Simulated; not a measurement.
Consider the reaction energy. Reaction: MoS2 (P6₃/mmc) + 1/2 H2 (gas) → MoHS2 (P6₃mc). Negative: the products are lower in energy.

MoHS2 (P6₃mc), 8 atoms in the cell; this is a structure built by hand that this text hasn't matched to a measured one; metallic (partly filled levels) with PBE; spin state with PBE: run without spin, k-point mesh 12×12×4 on the run's own vectors.
```
CELL_PARAMETERS angstrom
      3.19133     0.00000     0.00000
     -1.59566     2.76377     0.00000
      0.00000     0.00000    12.65633
ATOMIC_POSITIONS crystal
  Mo 0.66667 0.33333 0.99920
  S  0.33333 0.66667 0.12083
  S  0.33333 0.66667 0.87259
  Mo 0.33333 0.66667 0.49920
  S  0.66667 0.33333 0.62083
  S  0.66667 0.33333 0.37259
  H  0.33333 0.66667 0.23343
  H  0.66667 0.33333 0.73343
```

MoS2 (P6₃/mmc), 6 atoms in the cell; spin state with PBE: run without spin, k-point mesh 12×12×4 on the run's own vectors.
```yaml
crystal:
  lattice:
    - [3.14921, 0.00000, 0.00000]
    - [-1.57461, 2.72730, 0.00000]
    - [0.00000, 0.00000, 12.08954]
  atoms:
    - { symbol: Mo, position: [0.66667, 0.33333, 0.75000] }
    - { symbol: S, position: [0.33333, 0.66667, 0.87952] }
    - { symbol: S, position: [0.33333, 0.66667, 0.62048] }
    - { symbol: Mo, position: [0.33333, 0.66667, 0.25000] }
    - { symbol: S, position: [0.66667, 0.33333, 0.37952] }
    - { symbol: S, position: [0.66667, 0.33333, 0.12048] }
```

An isolated H2 molecule (singlet) in a box of 11 × 11 × 13 Å.

Computed with an electronic-structure code (plane waves, PAW), the program's default PAW set, cutoff 420 eV, 500 eV for r2SCAN. The structures are at rest with PBE+D3(BJ); other levels are single points on them. Neutral cells; Fermi-Dirac smearing of at most 0.05 eV in the solids, energies taken to zero width. The lattices are those relaxed with PBE+D3(BJ), so at other levels the solids can be strained, which adds to the spread. A dispersion term (D3(BJ), or D4 for r2SCAN) was computed beside these levels and is taken off wherever the name lacks it. Nuclei at rest; no vibrational terms. The structures are the rest points that the relaxations reached, not proven lowest. No Hubbard U is applied.

### Question
Give the value at the level r2SCAN+D4.

### Answer
1.64 eV, for MoS2 (P6₃/mmc) + 1/2 H2 (gas) → MoHS2 (P6₃mc).

### Question
What do the other levels give, and how wide is the spread?

### Answer
```tsv
Functional	value (eV)	less r2SCAN+D4
PBE	1.56	-0.08
PBE+D3(BJ)	1.51	-0.13
```

The levels shown span 0.13 eV, from PBE+D3(BJ) (1.51) to r2SCAN+D4 (1.64).

The program is a quantum-chemistry and plane-wave code.
